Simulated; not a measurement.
Start from TiTe2 in the CdI2 type structure (space group P-3m1, No. 164; a = 3.697 Å, c = 6.384 Å; layered, stacked along the Cartesian z axis).

Method: PBE-D3(BJ) (PAW, spin-orbit coupling left out).

For the base:

- Volume per atom = 25.19 Å³

Modification: the layers are restacked (two layers a cell, second turned by 180° and shifted by a/√3 one way, start P6_3mc; a/√3 is a third of the long diagonal of a hexagonal layer's cell, and shifts in brackets are in units of the in-plane vectors) and relaxed.

Starting cell:

```yaml
crystal:
  lattice:
    - [-1.84866, -3.20197, 0.00000]
    - [-1.84866, 3.20197, 0.00000]
    - [0.00000, 0.00000, -12.76797]
  atoms:
    - { symbol: Te, position: [0.66667, 0.33333, 0.00000] }
    - { symbol: Ti, position: [0.00000, 0.00000, 0.86445] }
    - { symbol: Te, position: [0.33333, 0.66667, 0.72890] }
    - { symbol: Te, position: [0.66667, 0.33333, 0.50000] }
    - { symbol: Ti, position: [0.33333, 0.66667, 0.36445] }
    - { symbol: Te, position: [0.00000, 0.00000, 0.22890] }
```

### Question
How does this affect the energy relative to the base and volume per atom?

### Answer
The energy increases by 0.02 eV/atom (to 0.01 eV only: unlike meshes or grids); the volume per atom rises by 0.502 Å³ (25.19 Å³ → 25.70 Å³).

Stability against distortions was not tested. All final runs are without spin polarisation.
